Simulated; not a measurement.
# O on the (100) surface of silicon (p(2x2) alternately buckled dimers; a constructed slab, bottom: monofluoride dimers), one in a cell of 60 Å², started at the site 'over Si at depth 1.5 Å #2'

Level of theory: PBE (plane waves to 420 eV, PAW).

Set-up: 37 atoms, 11.1 Å thick at the start with caps and adatoms under the adsorbate (thin: gaps and levels are the slab's own); mesh 3x3x1; 0.01 eV smearing; dipole correction on; 16 atoms held, the rest relaxed; no symmetry held; spin-polarised, no spin-orbit, no U, no dispersion correction. The starting moment vanished. At the end it is bonded to 2 Si. In PBE this state lies 0.19 eV over the lowest of the starts that converged ('bridge Si-Si (span 3.9 Å)', where the adsorbate broke or entered a bond of the host).

```
Quantity                                                                                                                                                                Value
--------------------------------------------------------------------------------------  -------------------------------------------------------------------------------------
energy of the end state, in which the adsorbate rearranged the host, against ½ O2(g)                                                                                 -3.21 eV
change of the step from the bottom to the top vacuum level, against the clean slab                                                                                    0.20 eV
energy released by relaxation                                                                                                                                         3.15 eV
height of the binding atom over the mean of the host atoms within 0.3 Å of the top one                                                                               -0.185 Å
magnetic moment of the cell                                                                                                                                           0.00 μB
largest move of a host atom                                                                                                                                            1.08 Å
caution                                                                                 the host itself rearranges in this cell, so the energy holds part of a reconstruction
note                                                                                                          in the relaxation the adsorbate left its starting site by 0.7 Å
```

A negative adsorption energy means that the adsorbate is more stable on the surface than in its reference.
